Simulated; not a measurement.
Al, response to strain

Base system: Al in the fcc (Cu type) structure (space group Fm-3m, No. 225; a = 3.984 Å; relaxed with 0.1 eV smearing). Axes: x, y, z lie along the cube axes.

Strains are applied to the cell and any free atomic positions relax.

Level of theory: LDA (PAW, no spin-orbit coupling).

Candidates:
(a) uniaxial strain ε_zz = −1.50 %
(b) uniaxial strain ε_zz = −2.50 %
(c) uniaxial strain ε_zz = −1.00 %

Notes on the quantities. energy relative to the base: free energy F.

Q: Order them by energy relative to the base, highest first.

A: (b) uniaxial strain ε_zz = −2.50 % (+3.8 meV/atom), (a) uniaxial strain ε_zz = −1.50 % (+1.3 meV/atom), (c) uniaxial strain ε_zz = −1.00 % (+0.6 meV/atom)

Stability against distortions was not tested.
